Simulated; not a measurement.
Input:

End structure of silicon (111): free slab of 8 atomic planes, H on every dangling bond of both faces:

```
CELL_PARAMETERS angstrom
      3.86787     0.00000     0.00000
     -1.93394     3.34968     0.00000
      0.00000     0.00000    29.50000
ATOMIC_POSITIONS crystal
  Si 0.00000 0.00000 0.32710
  Si 0.33333 0.66667 0.35292
  Si 0.33333 0.66667 0.43309
  Si 0.66667 0.33333 0.45988
  Si 0.66667 0.33333 0.54012
  Si 0.00000 0.00000 0.56691
  Si 0.00000 0.00000 0.64708
  Si 0.33333 0.66667 0.67290
  H  0.00000 0.00000 0.27607
  H  0.33333 0.66667 0.72393
```

Model: 10-atom slab, 13.2 Å thick at the start with caps and adatoms (thin: gaps and levels are the slab's own), 9x9x1 mesh, Fermi-Dirac 0.025 eV, dipole correction, all atoms relaxed; start symmetry kept, larger cells not searched; no spin, no spin-orbit, no U.

Give the highest filled level below the top vacuum level at the level PBE.

4.79 eV

What gap of the slab on its k-mesh does PBE give?

1.00 eV
